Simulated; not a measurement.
**By hand: energy change on adding 2 C to slab B from C (graphite)**

We look at the energy change on adding 2 C to slab B from C (graphite). Reaction: cell B + 2 C (graphite) → cell A. A negative value means that the right-hand side lies lower.

A: a slab of Ru (hcp, P6₃/mmc) cut along (0001), 9 atoms, hexagonal cell of 2.70 Å (6.3 Å²), symmetry P-6m2 within 0.02 Å, 15.3 Å thick under 16 Å of vacuum, in-plane vectors held at the crystal's; planes from bottom to top: C | Ru × 7 | C; added, foreign or displaced atoms, above the top plane and below the bottom plane: two times C bound to 3 Ru at 1.93 Å; against B it holds 2 C more, on a cell with one atom a plane. Spin state of A with PBE: run without spin.

B: a slab of Ru (hcp, P6₃/mmc) cut along (0001), 7 atoms, hexagonal cell of 2.70 Å (6.3 Å²), symmetry P-6m2 within 0.02 Å, 12.7 Å thick under 16 Å of vacuum, in-plane vectors held at the crystal's; planes from bottom to top: Ru × 7; all atoms within 0.5 Å of the crystal's sites, in a cell too small to show a reconstruction; spin state with PBE: run without spin.

Setting: static, neutral cells (PAW) whose structures rest at the PBE+D3(BJ) level. The program runs with its PAW set soft_1. Other levels take these structures. The lattices are those relaxed with PBE+D3(BJ), so at other levels the solids can be strained. A dispersion term (D3(BJ), or D4 for r2SCAN) was computed beside these levels and is taken off wherever the name lacks it. Cell A has symmetry P-6m2 within 0.02 Å and got no random move, so less symmetric positions, which may lie lower, weren't tried.

Total energies of the cells in eV, at zero smearing width. They compare only within one column; the weights balance every element.

```csv
cell,atoms,weight,r2SCAN
A: Ru(0001) slab with 2 C,9,+1,-41732.70417
B: Ru(0001) slab,7,−1,-41232.96439
C (graphite),4,−1/2,-1006.65673
```

r2SCAN: (-41732.70417) − (-41232.96439) − 1/2 × (-1006.65673) = 3.589 eV.

What follows from the r2SCAN value: Per mole of the reaction as written, 3.589 eV × 96.485 = 346.3 kJ.
